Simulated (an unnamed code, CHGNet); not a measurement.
For L1₀ (CuAu-type) FePd, the machine-learned potential CHGNet 0.3.0 (trained on PBE and PBE+U data) gives:

| Property | Value |
|---|---|
| equilibrium lattice constant a | 2.782 Å |
| c axis length | 3.582 Å |

**Question.** What does r²SCAN in the unnamed code (plane waves, PAW) give for the same quantities?

**Answer.** 
- lattice constant a: 2.707 Å (falls by 2.7 %)
- lattice parameter c: 3.739 Å (increases by 4.4 %)

Changes are worked out from the printed values.

Unless a cell is named, each level is at its own relaxed cell (CHGNet 0.3.0 13.86, r²SCAN 13.70 Å³/atom).

Spin-polarised runs: r²SCAN (parallel moments).

The unnamed code's density-functional and Hartree–Fock values are scalar-relativistic unless marked +SOC, with PAW data made under PBE.

The unnamed code is an electronic-structure program.
